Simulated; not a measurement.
Terminations of the (0001) surface of wurtzite ZnO (Zn plane on top), measured from the surface '2x2 with 1 H on 4 top atoms'. Atoms come from or go to: Br: ½ Br2(g), H: ½ H2(g), I: ½ I2(g), N: ½ N2(g), O: ½ O2(g), Zn: hcp Zn. ΔE is the energy of forming the row's surface from that one (negative: more stable at these reservoirs); the vacuum level's shift is aligned on the shared bottom. No zero-point or thermal terms. These are constructed structures in small cells; real faces may alloy, dewet or reconstruct in larger ones, and not all known structures of the face are among them. Slabs of about 14 Å, Fermi-Dirac smearing of 0.025 eV. Bottom of the slabs: H caps. Relaxed from the named starts with such symmetry as they have, on meshes of like density; energies extrapolated to zero smearing; spin only where a row says so; no spin-orbit coupling, no U. Brackets mark spin-polarised runs, whose order is one that fits the cell. Where a second, spin-polarised start was run, the lower counts. A dash marks a value that is undefined for that row (no clear gap, or no work function of a gapped slab) or was not read reliably on its mesh.

Level of theory: PBE (plane waves to 420 eV, PAW).

| surface | atoms added per 1x1 | ΔE per 1x1 (eV) | slab gap (eV) | shift of the vacuum level (eV) | work function (eV) |
|---|---|---|---|---|---|
| 2x2 with 2 NH2 on 4 top atoms (1 N–Zn bonds formed; like top atoms buckled by 0.4 Å) | +0.75 H, +0.5 N | -0.59 | 0.43 | 0.27 | – |
| 2x2 Zn adatom at T4 | -0.25 H, +0.25 Zn | (withheld) | – | -0.39 | – |
| Br on every top atom | +1 Br, -0.25 H | -0.96 | – | 1.46 | 6.02 |
| OH on every top atom | +0.75 H, +1 O | (withheld) | – | 2.08 | 7.56 |
| H on every top atom | +0.75 H | 0.80 | – | 0.37 | – |
| 2x2 Zn vacancy | -0.25 H, -0.25 Zn | 0.18 | 0.55 | -0.19 | – |
| 2x2 with 1 H on 4 top atoms [spin start, no net moment] | none | 0.00 | – | 0.00 | – |
| I on every top atom | -0.25 H, +1 I | (withheld) | – | 0.20 | 4.14 |

Question: Fill in the missing entries.

Answer: 
- 2x2 Zn adatom at T4, ΔE per 1x1 (eV): 0.34
- OH on every top atom, ΔE per 1x1 (eV): -1.79
- I on every top atom, ΔE per 1x1 (eV): -0.50
